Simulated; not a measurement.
**Several settings converged on SiNi (Pm, 8 atoms in the cell)**

```
SiNi
1.0
    5.15696     0.00000     0.00000
    0.00000     3.33126     0.00000
    0.00000     0.00000     5.58649
Si Ni
4 4
Direct
  0.82109   0.75000   0.59127
  0.17891   0.25000   0.41768
  0.67891   0.25000   0.08232
  0.32109   0.75000   0.91768
  0.50795   0.25000   0.68852
  0.49205   0.75000   0.31148
  0.99205   0.75000   0.18852
  0.00795   0.25000   0.81148
```

Base method: PBE, PAW files (plane waves).

Base settings: basis.ecutwfc = 420 eV; kpoints.mp_grid.grid = 6 8 5; hamiltonian.xc = pbe; hamiltonian.pseudopotentials = {kind: paw} (the program's default PAW files); scf.occupations.method = gaussian; scf.occupations.width = 0.1 eV.

The count of work is k-points × plane waves × bands × iterations; it is no time. Core times come from one kind of shared machine, to one figure; runs under 30 s give none.

**The k-point mesh**

Only quantities that move along the ladder and can be compared are tabulated.

| kpoints.mp_grid.grid | free energy less the last step's (meV/atom) | pressure (GPa) | largest difference of a force vector from the last step's (eV/Å) | count of work / last |
|---|---|---|---|---|
| 1 2 1 | 37.13 | 2.77 | 1.066 | 0.011 |
| 2 2 2 | -72.72 | 1.99 | 0.148 | 0.035 |
| 3 4 2 | 27.98 | 3.59 | 0.091 | 0.059 |
| 3 5 3 | 11.06 | 3.71 | 0.043 | 0.074 |
| 4 6 4 | -5.37 | 3.38 | 0.029 | 0.18 |
| 6 8 5 | 1.39 | 3.42 | 0.016 | 0.39 |
| 8 12 7 | 0.00 | 3.40 | 0.000 | 1.0 |

Coarsest kpoints.mp_grid.grid that holds the forces within 0.02 eV/Å: not settled: the last two steps still differ by 0.016 eV/Å, over half the tolerance, so the ladder does not show it.

Coarsest kpoints.mp_grid.grid that holds the free energy within 5 meV/atom of the last step, with all finer ones: 6 8 5, at 0.39 of the last step's count of work; the step before is off by 5.4 meV/atom.

Coarsest kpoints.mp_grid.grid that holds the pressure within 0.05 GPa of the last step, with all finer ones: 4 6 4, at 0.18 of the last step's count of work; the step before is off by 0.30 GPa.

**The k-point mesh at a smearing width of 0.02 eV**

In this ladder: scf.occupations.width = 0.02 eV.

Only quantities that move along the ladder and can be compared are tabulated.

| kpoints.mp_grid.grid | free energy less the last step's (meV/atom) | pressure (GPa) | largest difference of a force vector from the last step's (eV/Å) | count of work / last | core time / last (rough) |
|---|---|---|---|---|---|
| 3 4 2 | 29.95 | 3.65 | 0.088 | 0.042 | – |
| 4 5 3 | -2.70 | 3.48 | 0.047 | 0.073 | – |
| 5 7 5 | -1.69 | 3.33 | 0.035 | 0.18 | 0.2 |
| 7 11 7 | -0.10 | 3.42 | 0.008 | 0.58 | 0.6 |
| 9 13 8 | 0.00 | 3.37 | 0.000 | 1.0 | 1 |

Coarsest kpoints.mp_grid.grid that holds the pressure within 0.2 GPa of the last step, with all finer ones: 4 5 3, at 0.073 of the last step's count of work; the step before is off by 0.28 GPa.

Coarsest kpoints.mp_grid.grid that holds the forces within 0.02 eV/Å of the last step, with all finer ones: 7 11 7; the step before is off by 0.035 eV/Å.

Coarsest kpoints.mp_grid.grid that holds the free energy within 0.5 meV/atom of the last step, with all finer ones: 7 11 7; the step before is off by 1.7 meV/atom.

**The k-point mesh at a smearing width of 0.3 eV**

In this ladder: scf.occupations.width = 0.3 eV.

Only quantities that move along the ladder and can be compared are tabulated.

| kpoints.mp_grid.grid | free energy less the last step's (meV/atom) | pressure (GPa) | largest difference of a force vector from the last step's (eV/Å) | count of work / last |
|---|---|---|---|---|
| 3 4 2 | 26.32 | 3.66 | 0.063 | 0.046 |
| 4 5 3 | -3.00 | 3.55 | 0.031 | 0.081 |
| 5 7 5 | -0.48 | 3.43 | 0.017 | 0.20 |
| 9 13 8 | 0.00 | 3.49 | 0.000 | 1.0 |

Coarsest kpoints.mp_grid.grid that holds the forces within 0.02 eV/Å: not settled: the last two steps still differ by 0.017 eV/Å, over half the tolerance, so the ladder does not show it.

Coarsest kpoints.mp_grid.grid that holds the free energy within 2 meV/atom of the last step, with all finer ones: 5 7 5, at 0.20 of the last step's count of work; the step before is off by 3.0 meV/atom.

Coarsest kpoints.mp_grid.grid that holds the pressure within 0.1 GPa: not settled: the last two steps still differ by 0.07 GPa, over half the tolerance, so the ladder does not show it.

On the base run: the starting cell comes from a database of computed structures (which also holds hypothetical and non-ambient phases and stackings), without a prior relaxation at this level. Its lattice was rescaled by up to half a per cent. One atom was moved a little off its site on purpose. Spin polarisation is off. In the base run, with a pressure of about 3 GPa the cell is away from its equilibrium volume at this level. The program's pressure includes its estimate of the finite-basis (Pulay) stress.

Keys are those of the program.
